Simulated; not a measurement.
Here is the system:

```
HgTe
1.0
    0.00000     3.25495     3.42681
    3.25495     0.00000     3.42681
    3.25495     3.25495     0.00000
Te Hg
1 1
Direct
  0.75000   0.75000   0.75000
  0.00000   0.00000   0.00000
```

No spin polarisation.

Computed with PBEsol (plane waves to 420 eV, PAW, scalar-relativistic without spin-orbit coupling), earlier PAW set. k-mesh 9×9×9 (Γ-centred); smearing 0.05 eV (Fermi–Dirac).

Problem. Predict the band gap, pressure and space group.

Solution. 
- Band gap = zero
- Pressure (mean of the normal stresses, compression positive) = -1.9 GPa
- Space group = I-4m2 (No. 119)

The mesh was chosen for an insulator and is coarse for the gapless case. Spin-orbit coupling, missing from the scalar runs, can matter with Hg and Te. The cells carry an imposed strain or load. Stability against distortions was not tested. The final runs are not spin-polarised. The cell was made from HgTe in the zinc blende structure (space group F-43m, No. 216) by this change: uniaxial strain ε_zz = +5.28 %. Unstrained zinc blende HgTe is a zero-gap semimetal in experiment too; under strain, spin-orbit coupling can change how the bands meet.

The program is an electronic-structure code.
